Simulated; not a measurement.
This concerns the energy of the reaction as written. Reaction: 1/2 cell B → cell A. Negative: the products are lower in energy.

Cell A: a sheet of composition Ge, 1 atom, hexagonal cell of 2.75 Å (6.6 Å²), symmetry P6/mmm, 0.0 Å thick under 16 Å of vacuum, in-plane vectors relaxed; planes from bottom to top: Ge; a model cell; spin state with PBE: run without spin, k-point mesh 18×18×1.
```
Ge
1.0
    2.75485     0.00000     0.00000
   -1.37743     2.38577     0.00000
    0.00000     0.00000    16.00000
Ge
1
Cartesian
  0.00000   0.00000   8.00000
```

Cell B: a sheet of composition Ge2 laid out as a (111) plane of Ge (diamond, Fd-3m), 2 atoms, hexagonal cell of 4.07 Å (14.4 Å²), symmetry P-3m1, 0.7 Å thick under 16 Å of vacuum, in-plane vectors held at the crystal's; planes from bottom to top: Ge × 2; all atoms within 0.5 Å of the crystal's sites, so no reconstruction, which faces of such crystals often take at lower energy; a model cell; spin state with PBE: run without spin, k-point mesh 8×8×1.
```
CELL_PARAMETERS angstrom
      4.07419     0.00000     0.00000
     -2.03709     3.52835     0.00000
      0.00000     0.00000    16.69241
ATOMIC_POSITIONS crystal
  Ge 0.33333 0.66667 0.52005
  Ge 0.66667 0.33333 0.47995
```

Computed with an electronic-structure code (plane waves, PAW), its PAW set soft_1, cutoff 420 eV, 500 eV for r2SCAN. The structures are at rest with PBE, within the held lattices; other levels are single points on them. Neutral cells; Fermi-Dirac smearing of at most 0.05 eV in the solids, energies taken to zero width. The lattices are those relaxed with PBE or held as stated, so at other levels the solids can be strained, which adds to the spread. A dispersion term (D3(BJ), or D4 for r2SCAN) was computed beside these levels and is taken off wherever the name lacks it. No zero-point or thermal terms. The cells' k-point meshes differ in density, so the last digit is unsettled. Cell A holds a single atom, so buckling, which needs a larger cell and may lie lower, wasn't tried. Cell B has symmetry P-3m1 and got no random move, so less symmetric positions, which may lie lower, weren't tried.

Task: Estimate the value that PBE returns for this input.

Result: 0.26 eV, for 1/2 cell B → cell A.

Task: What do the other levels give, and how wide is the spread?

Result: 
| Level | value (eV) | less PBE |
|---|---|---|
| r2SCAN | 0.40 | 0.14 |

The levels span 0.14 eV, from PBE (0.26) to r2SCAN (0.40).

The program is an electronic-structure code.
